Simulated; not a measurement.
Tetragonal perovskite PbTiO₃ was calculated with HSE06+SOC (plane waves, PAW).

Numerical settings: plane-wave cutoff 460 eV, 6×6×6 k mesh, Fermi–Dirac smearing 0.01 eV, PAW data made under PBE.

Cell (measured lattice):

```cif
data_O3PbTi
_chemical_formula_sum 'Ti1 Pb1 O3'
_space_group_name_H-M_alt 'P4mm'
_space_group_IT_number 99
_space_group_name_Hall 'P 4 -2'
_cell_length_a 3.90400
_cell_length_b 3.90400
_cell_length_c 4.15200
_cell_angle_alpha 90.000
_cell_angle_beta 90.000
_cell_angle_gamma 90.000
loop_
_atom_site_label
_atom_site_type_symbol
_atom_site_symmetry_multiplicity
_atom_site_Wyckoff_symbol
_atom_site_fract_x
_atom_site_fract_y
_atom_site_fract_z
_atom_site_occupancy
Ti1 Ti 1 b 0.50000 0.50000 0.53652 1
Pb1 Pb 1 a 0.00000 0.00000 0.99549 1
O1 O 1 b 0.50000 0.50000 0.11059 1
O2 O 2 c 0.00000 0.50000 0.61570 1
```

Predict the band gap, smallest direct gap on the k points sampled and direct gap at Γ.


band gap: 2.89 eV (indirect)
smallest direct gap on the k points sampled: 3.39 eV
direct gap at Γ: 4.72 eV

Note: cell and atoms aren't relaxed at this level (largest force component 0.45 eV/Å, pressure -1.3 GPa).

The computed numbers hold no vibrational or temperature effects.

The program is a first-principles code.
